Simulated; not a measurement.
Lu: response to strain

Start from Lu in the hcp (Mg type) structure (space group P6_3/mmc, No. 194; a = 3.506 Å, c = 5.482 Å; relaxed with 0.1 eV smearing).

Strains are applied to the cell and any free atomic positions relax.

The values are results of an electronic-structure code, PBE, PAW, cutoff 420 eV, no spin-orbit coupling, not measurements.

Notes on the quantities. energy relative to the base: free energy F; pressure: mean of the normal stresses, compression positive.

```tsv
case	energy relative to the base	pressure	shortest interatomic distance
base	0 meV/atom	0.0 GPa	3.407 Å
isotropic strain −3.00 %	+36 meV/atom	4.9 GPa	3.305 Å
isotropic strain −2.50 %	+25 meV/atom	4.0 GPa	3.322 Å
isotropic strain −2.00 %	+16 meV/atom	3.1 GPa	3.339 Å
isotropic strain −1.50 %	+8.8 meV/atom	2.2 GPa	3.356 Å
isotropic strain +0.50 %	+0.9 meV/atom	-0.7 GPa	3.425 Å
isotropic strain +1.50 %	+8.2 meV/atom	-1.9 GPa	3.459 Å
isotropic strain +2.00 %	+14 meV/atom	-2.5 GPa	3.476 Å
isotropic strain +2.50 %	+22 meV/atom	-3.0 GPa	3.493 Å
isotropic strain +3.00 %	+31 meV/atom	-3.5 GPa	3.510 Å
```

Stability against distortions was not tested.
